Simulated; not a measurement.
The starting structures come from a database of crystals and need not be the phases stable at ambient conditions.

By PBEsol, the system below comes out a metal.

Number of open channels of spin up (imposed ferromagnetic order) at the Fermi level over the two-dimensional zone of NbCo2 (Fd-3m, cubic Laves (MgCu2 type), not sure to be the ambient phase, 6 atoms a cell, 13.1 Å³ an atom, -14 GPa at this level), current along the normal of (111), in fractions of the in-plane reciprocal vectors; no spin-orbit coupling.

Level of theory: PBEsol (plane waves, PAW).

```
|442424444242442222222222|
|424464444464424224202422|
|444424444442444424200242|
|226222222222226222200022|
|244422222222224442200002|
|244422222222222444222222|
|244422224444222244422442|
|244422244222442224442222|
|424422242244224222442422|
|446422242498942422246442|
|424222242484484242222424|
|644422224294449242222444|
|442422224248448424222242|
|424464222424989424222464|
|422424422242244224222442|
|222224442224422244222444|
|224422444222244442222444|
|222222244422222222222444|
|220000224442222222222444|
|222000222262222222222262|
|424200242444424444442444|
|422420242242446444446442|
|422222222224424244442424|
|644422222444644422222444|
```
Scale: ten equal steps from 0 (start of '0') to 5 (end of '9'), in the order '0123456789'; x runs from -0.500 to 0.458, y from -0.500 (bottom) to 0.458 (top).

Problem. The cell's area is 19.97 Å². Estimate the mean number of channels and the conductance per area of one spin.

Solution. Mean 1.49 channels, 3 % of the zone closed; G/A = 3.874 × 10⁻⁵ S × 1.49 / 19.97 Å² = 0.29 × 10¹⁵ S/m².
